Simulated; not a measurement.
Band offset of GaN/Al0.75Ga0.25N (10-10) on AlN by the potential line-up, from a (10-10) superlattice of 4 layers of GaN and 6 of Al0.75Ga0.25N (both in the wurtzite type), in-plane lattice that of AlN; the cell holds Ga22N40Al18 (the alloy is one fixed pattern in a 16-atom cell, repeated, and so ordered). Offsets are the edge of Al0.75Ga0.25N less that of GaN.

Values marked by level come from PBE (plane waves to 420 eV, PAW); HSE06 (plane waves to 420 eV, PAW). Geometries and values that name no level are of the first. Scalar-relativistic, without spin–orbit coupling; PBE gaps are too small against experiment. Its k-point mesh 4×5×1, Fermi–Dirac width 0.01 eV. HSE06 ran on meshes of its own (6×4×4, 3×4×3); its edges and gaps are taken over the mesh and over extra points off it, mostly where PBE has its edges.

| quantity (eV) | GaN | Al0.75Ga0.25N |
|---|---|---|
| valence edge over the bulk's mean potential (HSE06) | 3.883 | 2.998 |
| conduction edge over the same (HSE06) | 7.096 | 7.784 |

In the superlattice the mean electrostatic potential energy in Al0.75Ga0.25N lies +0.209 eV against that in GaN (PBE).

Work out the offsets and the type of alignment.

Valence: 2.998 − (3.883) + (+0.209) = -0.676 eV. Conduction: 7.784 − (7.096) + (+0.209) = +0.897 eV. The junction is type I (straddling).
